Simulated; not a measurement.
Surface: C(111) 1x1 surface, 12 top atoms, 3 bilayers, bottom bilayer H-capped and fixed, every top atom capped by H; cell 7.5 x 8.7 Å; about 5 Å thick over the host's atoms, 36 atoms held. These are PBE-D3(BJ) (plane waves to 420 eV, PAW) values and carry that method's errors. Sampling: 2x1x1 k points. The slab states were run without spin polarisation. No spin-orbit coupling. Slab thickness, cell and mesh are as stated and are not converged limits. All energies are electronic energies at 0 K, without vibrations. Each state was relaxed from one prepared geometry.

One Br2 a cell is brought to C(111):H. Relaxed result near the molecule:

```
atom    x (Å)  y (Å)   z (Å)
------  -----  -----  ------
H(30)   0.004  4.355   7.817
H(62)   2.515  4.354   7.813
H(94)   5.027  4.355   7.816
Br(u0)  3.676  4.016  10.551
Br(u1)  1.370  4.631  10.544
```

### Question
What is the adsorption energy against the free Br2 and the slab before, and how much of it is dispersion?

### Answer
-0.34 eV (negative: bound); the D3 term gives -0.29 eV of it. Its closest contacts to the rest of the cell: Br(u1)...H(62) 2.97 Å, Br(u0)...H(62) 2.99 Å, Br(u1)...H(30) 3.06 Å.
